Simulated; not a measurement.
A set of cells, compared by their work function (top / bottom face where they differ).

Cell A: a slab of NbAs (I4₁md) cut along (001), 8 atoms, square cell of 3.47 Å (12.1 Å²), symmetry Pmm2 within 0.02 Å, 9.7 Å thick under 16 Å of vacuum, in-plane vectors held at the crystal's; planes from bottom to top: (As | Nb) × 4; all atoms within 0.5 Å of the crystal's sites, in a cell too small to show a reconstruction; the host is a cell whose start was taken from, or built on, an entry of a structure database, and that this text hasn't matched to a measured one; spin state with PBE: net moment 1.4 μB a cell, k-point mesh 9×9×1.
```
NbAs
1.0
    3.47280     0.00000     0.00000
    0.00000     3.47280     0.00000
    0.00000     0.00000    25.78548
Nb As
4 4
Direct
  0.50000   0.50000   0.68416
  0.50000   0.00000   0.34778
  0.00000   0.00000   0.46296
  0.00000   0.50000   0.57735
  0.00000   0.00000   0.65506
  0.00000   0.50000   0.30883
  0.50000   0.50000   0.42451
  0.50000   0.00000   0.53936
```

Cell B: a slab of NbAs (I4₁md) cut along (001), 8 atoms, square cell of 3.47 Å (12.1 Å²), symmetry Pmm2 within 0.02 Å, 10.7 Å thick under 16 Å of vacuum, in-plane vectors held at the crystal's; planes from bottom to top: (Nb | As) × 4; all atoms within 0.5 Å of the crystal's sites, in a cell too small to show a reconstruction; the host is a cell whose start was taken from, or built on, an entry of a structure database, and that this text hasn't matched to a measured one; spin state with PBE: run without spin, k-point mesh 9×9×1.
```
NbAs
1.0
    3.47280     0.00000     0.00000
    0.00000     3.47280     0.00000
    0.00000     0.00000    26.78608
Nb As
4 4
Direct
  0.50000   0.50000   0.62853
  0.50000   0.00000   0.30256
  0.00000   0.00000   0.40825
  0.00000   0.50000   0.51717
  0.00000   0.00000   0.59095
  0.00000   0.50000   0.70029
  0.50000   0.50000   0.37079
  0.50000   0.00000   0.48146
```

Computed with an electronic-structure code (plane waves, PAW), its PAW set soft_1, cutoff 420 eV, 500 eV for r2SCAN. The structures are at rest with PBE, within the held lattices; other levels are single points on them. Neutral cells; Fermi-Dirac smearing of at most 0.05 eV in the solids, energies taken to zero width. The lattices are those relaxed with PBE, so at other levels the solids can be strained, which adds to the spread. No structure search was made; lower ones may exist. No search over spin orders was made beyond those shown. No correction for cell size. Spin-orbit coupling is left out. A dispersion term ran beside these levels; it doesn't touch the electrons. Cell A has a net moment of 1.6 μB with r2SCAN and 1.4 μB with PBE. Vacuum level less Fermi level; the slabs are metallic.

Problem. Predict the work function (top / bottom face where they differ) (eV) of each cell with PBE.

Solution. 
| system | PBE |
|---|---|
| A | 3.76 / 5.20 |
| B | 5.29 / 3.63 |

With PBE the top face's value of B exceeds that of A by 1.53 eV.

Problem. Does the picture change with the functional?

Solution. 
```json
[
 {"cell": "A", "r2SCAN": "3.70 / 5.44"},
 {"cell": "B", "r2SCAN": "5.52 / 3.64"}
]
```

With r2SCAN the top face's value of B exceeds that of A by 1.82 eV.

The program is a quantum-chemistry and plane-wave code.
